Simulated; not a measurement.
Start from CdS in the zinc blende structure (space group F-43m, No. 216; a = 5.927 Å). Axes: x, y, z lie along the cube axes.

Method: PBE/PAW, scalar-relativistic without spin-orbit coupling.

Before the change:

```
Property   Result
--------  -------
Band gap  1.04 eV
```

Modification: tensile biaxial strain of 2.00 % in the plane normal to [001], as in epitaxy on a mismatched substrate; the out-of-plane cell vector and the atoms relax.

Task: Estimate the effect on the band gap, energy relative to the base and hole mass.

Result: The band gap drops by 0.11 eV, from 1.04 eV to 0.93 eV; the energy grows by 3.0 meV/atom; the hole mass amounts to 0.12 mₑ out of plane, 0.82 mₑ in plane (at Γ).

Masses are band curvatures over ±0.01 Å⁻¹ around the edge. No phonon test of stability was made.
